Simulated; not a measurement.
# TaN, response to strain

The parent structure is TaN in the rock salt structure (space group Fm-3m, No. 225; relaxed with 0.1 eV smearing).

```xyz
2
Lattice="0.0000 2.2082 2.2082 2.2082 0.0000 2.2082 2.2082 2.2082 0.0000" Properties=species:S:1:pos:R:3 pbc="T T T"
N      0.0000     0.0000     0.0000
Ta     2.2082     2.2082     2.2082
```

Cartesian axes are those of the cell as printed.

Strains are applied to the cell and any free atomic positions relax; under stress the whole cell relaxes.

Levels (PAW, earlier PAW set): PBE (420 eV, no SOC); r2SCAN (500 eV, no spin-orbit coupling); PBE+SOC (420 eV, noncollinear with spin-orbit coupling).

Pressures by level, all at the geometries relaxed with PBE:

| case | PBE | r2SCAN | PBE+SOC |
|---|---|---|---|
| base | 0.0 GPa | -4.7 GPa | 0.0 GPa |
| isotropic strain −1.91 % | 21.7 GPa | 17.1 GPa | 21.6 GPa |
| strain tensor (xx, yy, zz, yz, xz, xy) = (+0.45, −0.19, −1.74, +0.90, −0.20, −0.33) % | 5.5 GPa | 0.8 GPa | 5.5 GPa |
| strain tensor (xx, yy, zz, yz, xz, xy) = (−0.40, −0.81, −1.97, −0.09, +0.93, −0.05) % | 11.6 GPa | 6.9 GPa | 11.5 GPa |
| uniaxial stress, 3 GPa tension along z | -1.0 GPa | -5.7 GPa | -1.0 GPa |

Single points use the geometry relaxed with PBE. Their cutoffs differ, which shifts pressures a little. The spin-orbit shifts are approximate. Beyond what the load breaks, stability against distortions was not tested. The runs without spin-orbit coupling are not spin-polarised. This is not the structure that TaN has at room temperature and ambient pressure.
